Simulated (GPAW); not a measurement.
GPAW run on CdTe (R3m, 2 atoms in the cell): relaxation of the atoms.

Method of the run: PBE, GPAW PAW datasets PBE (gpaw-data 1.0.1) (plane waves; GPAW).

The change in words: one atom moved by 0.15 angstrom; optimizer: default → LBFGS; fmax: default → 0.001 eV/Å. Reference geometry:
```yaml
crystal:
  lattice:
    - [0.00000, 3.24972, 3.24972]
    - [3.24972, 0.00000, 3.24972]
    - [3.24972, 3.24972, 0.00000]
  atoms:
    - { symbol: Cd, position: [0.00000, 0.00000, 0.00000] }
    - { symbol: Te, position: [0.25000, 0.25000, 0.25000] }
```

Reference input (self-consistent single point, DFT PBE, plane waves, GPAW PAW datasets PBE (gpaw-data 1.0.1)): mode = pw; ecut = 550 eV; xc = PBE; kpts = 6 6 6; mesh shift (steps) = 0 0 0; occupations.name = fermi-dirac; occupations.width = 0.05 eV; nbands = -4; convergence.density = 1e-05 e/electron; convergence.bands = -2; symmetry.symmorphic = false; symmetry.tolerance = 0.0005. This run's input differs from it in these lines:

```diff
@@ -1,2 +1,3 @@
 from ase import Atoms
+from ase.optimize import LBFGS
 from ase.units import GPa
@@ -8,3 +9,3 @@
                     [3.249720, 3.249720, 0.000000]],
-              positions=[[0.000000, 0.000000, 0.000000],
+              positions=[[0.086605, 0.086605, 0.086605],
                          [1.624860, 1.624860, 1.624860]],
@@ -23,2 +24,8 @@
 
+opt = LBFGS(atoms, logfile='-')
+converged = opt.run(fmax=0.001, steps=40)
+print('Relaxation converged:', converged)
+print('Cell:', atoms.cell.cellpar().round(4))
+print(atoms.get_scaled_positions().round(5))
+
 energy = atoms.get_potential_energy()
```

The program printed (abridged):

```
     iter     time        total  log10-change:
                         energy   eigst   dens
iter:   1 --:--:--    -5.213772   +0.31
iter:   2 --:--:--    -5.171903   -0.86  -1.25
iter:   3 --:--:--    -5.005653   -1.19  -1.29
iter:   4 --:--:--    -5.006615   -2.47  -1.64
iter:   5 --:--:--    -5.016231   -2.04  -1.67
iter:   6 --:--:--    -4.995892   -2.88  -2.24
iter:   7 --:--:--    -4.994802   -3.91  -2.62
iter:   8 --:--:--    -4.993956c  -3.46  -2.71
iter:   9 --:--:--    -4.994040c  -4.82  -3.24
iter:  10 --:--:--    -4.993910c  -4.09  -3.21
iter:  11 --:--:--    -4.993856c  -5.74  -3.54
iter:  12 --:--:--    -4.993847c  -5.54  -3.90
iter:  13 --:--:--    -4.993847c  -7.22  -4.21
iter:  14 --:--:--    -4.993847c  -6.87  -4.24
iter:  15 --:--:--    -4.993847c  -7.80c -4.33
iter:  16 --:--:--    -4.993847c  -7.64c -4.41
iter:  17 --:--:--    -4.993847c  -7.80c -4.47
iter:  18 --:--:--    -4.993847c  -8.00c -4.61
iter:  19 --:--:--    -4.993847c  -9.10c -4.92
iter:  20 --:--:--    -4.993847c  -9.30c -5.03c
Converged after 20 iterations.

Dipole moment: (-6.484296, -6.484296, -6.484296) |e|*Ang

Energy contributions relative to reference atoms: (reference = -336963.801770)

Kinetic:        +19.659130
Potential:      -17.974084
External:        +0.000000
XC:              -6.937922
Entropy (-ST):   -0.000011
Local:           +0.259036
SIC:             +0.000000
--------------------------
Free energy:     -4.993852
Extrapolated:    -4.993847

Showing only first 2 kpts
 Kpt  Band  Eigenvalues  Occupancy
  0     7      3.71432    1.99866
  0     8      3.71432    1.99866
  0     9      4.40595    0.00292
  0    10      8.19100    0.00000

  1     7      2.39823    2.00000
  1     8      3.24069    2.00000
  1     9      6.26125    0.00000
  1    10      8.24400    0.00000

Fermi level: 4.07963

Gap: 0.692 eV
Transition (v -> c):
   [... lines left out ...]
Atomic positions and initial magnetic moments
Free energy:     -5.014069
Fermi level: 4.07155
Gap: 0.698 eV
Atomic positions and initial magnetic moments
Free energy:     -5.052670
Fermi level: 4.04869
Gap: 0.732 eV
Atomic positions and initial magnetic moments
Free energy:     -5.054471
   [... lines left out ...]

LBFGS:    5 --:--:--       -5.054561        0.000740
Relaxation converged: True
Cell: [ 4.5958  4.5958  4.5958 60.     60.     60.    ]
[[0.00667 0.00667 0.00667]
 [0.25667 0.25667 0.25667]]
Energy (eV): -5.054557
Stress tensor:
    -0.011030    -0.000001    -0.000001
    -0.000001    -0.011030    -0.000001
    -0.000001    -0.000001    -0.011030
Stress (GPa, Voigt): [-1.7671e+00 -1.7671e+00 -1.7671e+00 -2.0000e-04 -2.0000e-04 -2.0000e-04]
```

The run converged. GPAW prints stress with tension positive. 

Summary of the result:
```
Item                                                          Value
-------------------------------------------------------  ----------
Free energy E − TS (from the program's reference atoms)  -5.0546 eV
Top of the valence band (on the code's own zero)            3.65 eV
Gap on the k-point mesh                                     0.74 eV
Pressure                                                   1.77 GPa
Relaxation steps                                                  5
```

The starting cell has typed, rounded lattice constants, without a prior relaxation at this level. Its lattice was rescaled by up to half a per cent. For this run, on top of that: one atom moved by 0.15 angstrom. Spin-orbit coupling is off. The relaxation keeps the symmetry of its start, so its end need not be a minimum.

Cost on one core of a shared machine: roughly 80 s.
